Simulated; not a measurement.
An input (PBE, PAW, 420 eV (scalar-relativistic without spin-orbit coupling), earlier PAW set):

Input:
```yaml
crystal:
  lattice:
    - [7.3987003265, -2.2190627886, 0]
    - [7.3987003265, 2.2190627886, 0]
    - [-1.2979665759, 0, 7.5592620522]
  atoms:
    - { symbol: Te, position: [0.8648598236, 0.8648598236, 0.6235865369] }
    - { symbol: S, position: [0.3841841364, 0.3841841364, 0.1280253323] }
    - { symbol: Te, position: [0.1351401764, 0.1351401764, 0.3764134631] }
    - { symbol: S, position: [0.6158158636, 0.6158158636, 0.8719746677] }
    - { symbol: Pb, position: [0, 0, 0] }
    - { symbol: Pb, position: [0.5, 0.5, 0.5] }
    - { symbol: Pb, position: [0.2387384266, 0.2387384266, 0.779440775] }
    - { symbol: Pb, position: [0.7612615734, 0.7612615734, 0.220559225] }
basis: { ecutwfc: 420, ecutrho_ratio: 4, xc_grid: 2, fft_grid_basis: typed }
kpoints: { mp_grid: { grid: [8, 8, 5] } }
hamiltonian:
  xc: pbe
  dispersion: none
  pseudopotentials: { paw: { folder: ./paw }, kind: paw }
scf: { occupations: { method: fermi_dirac, width: 0.05 }, convergence: { dr2_threshold: 0.0000000008 } }
output: { forces: true, stress: true }
checkpoint: { write: state.ck, write_every: 1000 }
```

Task: Which symmetry and how many k-points will the program report, and about how many plane waves at Γ?

Result: Space group C2/m (ITA 12) with 4 operations, k-points 93 of 320, and 4871 plane waves at Γ.

These are small ordered cells, not random alloys; other orderings at the same x differ. Whether these cells are dynamically stable was not tested. The cell was made from PbTe by this change: x(S) = 0.5, 8 atoms, C2/m.
